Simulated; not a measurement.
Electronic density of states of amorphous Si64, density 2.24 g/cm³, on a 2×2×2 Γ-centred mesh with a Gaussian width of 0.1 eV; energies count from the Fermi level. Cell and mesh are small, so fine structure isn't converged. These are PBE, scalar-relativistic without spin-orbit coupling (plane waves to 420 eV, PAW) values and carry that method's errors. Sampling: a 2×2×2 Γ-centred mesh; Fermi-Dirac width 0.05 eV; no spin polarisation. The levels at the Fermi energy are partly filled. A closed spacing in one fast-quenched cell at PBE doesn't show the material to be a metal.

Preparation: random packing, a CHGNet melt and quench, and a DFT relaxation. It is a model cell: composition and starting density were chosen by hand, and all elements were melted together. No dispersion term was used. Its density started from a set value of 2.26 and ended at 2.24 g/cm³. The simulated quench (nominally 480 K/ps over its main leg) is rapid and tends to freeze in more defects than a deposited or slowly cooled glass has. Values belong to this one cell and scatter from quench to quench. The volume was free in the relaxation, at fixed shape. Stress components on the final sampling reach 0.5 GPa. On a 2×2×2 Γ-centred mesh force components of up to 0.22 eV/Å stay, since the relaxation ran on one k-point at (1/4, 1/4, 1/4).

(E - EF (eV), states/(eV atom)): (-12.00, 0.15); (-11.90, 0.15); (-11.80, 0.13); (-11.70, 0.16); (-11.60, 0.17); (-11.50, 0.15); (-11.40, 0.14); (-11.30, 0.17); (-11.20, 0.24); (-11.10, 0.23); (-11.00, 0.23); (-10.90, 0.28); (-10.80, 0.24); (-10.70, 0.18); (-10.60, 0.14); (-10.50, 0.15); (-10.40, 0.21); (-10.30, 0.20); (-10.20, 0.23); (-10.10, 0.26); (-10.00, 0.28); (-9.90, 0.32); (-9.80, 0.32); (-9.70, 0.34); (-9.60, 0.33); (-9.50, 0.25); (-9.40, 0.23); (-9.30, 0.27); (-9.20, 0.28); (-9.10, 0.31); (-9.00, 0.34); (-8.90, 0.27); (-8.80, 0.29); (-8.70, 0.33); (-8.60, 0.32); (-8.50, 0.27); (-8.40, 0.24); (-8.30, 0.25); (-8.20, 0.23); (-8.10, 0.22); (-8.00, 0.27); (-7.90, 0.30); (-7.80, 0.27); (-7.70, 0.28); (-7.60, 0.29); (-7.50, 0.27); (-7.40, 0.24); (-7.30, 0.22); (-7.20, 0.23); (-7.10, 0.26); (-7.00, 0.26); (-6.90, 0.30); (-6.80, 0.32); (-6.70, 0.29); (-6.60, 0.29); (-6.50, 0.24); (-6.40, 0.29); (-6.30, 0.31); (-6.20, 0.21); (-6.10, 0.18); (-6.00, 0.24); (-5.90, 0.27); (-5.80, 0.28); (-5.70, 0.29); (-5.60, 0.30); (-5.50, 0.28); (-5.40, 0.30); (-5.30, 0.30); (-5.20, 0.26); (-5.10, 0.24); (-5.00, 0.28); (-4.90, 0.30); (-4.80, 0.26); (-4.70, 0.31); (-4.60, 0.34); (-4.50, 0.30); (-4.40, 0.30); (-4.30, 0.37); (-4.20, 0.47); (-4.10, 0.48); (-4.00, 0.46); (-3.90, 0.47); (-3.80, 0.48); (-3.70, 0.45); (-3.60, 0.45); (-3.50, 0.50); (-3.40, 0.51); (-3.30, 0.48); (-3.20, 0.51); (-3.10, 0.53); (-3.00, 0.57); (-2.90, 0.53); (-2.80, 0.47); (-2.70, 0.58); (-2.60, 0.60); (-2.50, 0.59); (-2.40, 0.58); (-2.30, 0.51); (-2.20, 0.52); (-2.10, 0.56); (-2.00, 0.56); (-1.90, 0.58); (-1.80, 0.62); (-1.70, 0.62); (-1.60, 0.51); (-1.50, 0.51); (-1.40, 0.52); (-1.30, 0.51); (-1.20, 0.53); (-1.10, 0.54); (-1.00, 0.48); (-0.90, 0.44); (-0.80, 0.41); (-0.70, 0.36); (-0.60, 0.31); (-0.50, 0.29); (-0.40, 0.24); (-0.30, 0.21); (-0.20, 0.13); (-0.10, 0.06); (0.00, 0.09); (0.10, 0.14); (0.20, 0.13); (0.30, 0.11); (0.40, 0.15); (0.50, 0.20); (0.60, 0.28); (0.70, 0.33); (0.80, 0.40); (0.90, 0.40); (1.00, 0.43); (1.10, 0.42); (1.20, 0.43); (1.30, 0.49); (1.40, 0.56); (1.50, 0.55); (1.60, 0.54)
